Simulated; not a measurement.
The reference is Sn (space group I4_1/amd, No. 141).

```
CELL_PARAMETERS angstrom
     -2.97355     2.97355     1.60610
      2.97355    -2.97355     1.60610
      2.97355     2.97355    -1.60610
ATOMIC_POSITIONS crystal
  Sn 0.75000 0.25000 0.50000
  Sn 0.00000 0.00000 0.00000
```

Calculations: PBE, PAW, 420 eV (no spin-orbit coupling), earlier PAW set.

Before the change:

```
Item                   Value
-------------------  -------
Lattice parameter a  5.947 Å
Band gap                zero
```

One thing is altered: Si takes the place of Sn on all its sites, then cell and atoms are relaxed.

Tabulated Pauling electronegativity and covalent radius: Sn 1.96, 1.39 Å; Si 1.90, 1.11 Å.

### Question
Predict the new lattice parameter a and band gap.

### Answer
The lattice parameter a drops by 1.137 Å (5.947 Å → 4.810 Å); the band gap remains zero.

Stability against distortions was not tested. For Si in this form, whether it has been made was not checked. This is not the structure that Si has at room temperature and ambient pressure.
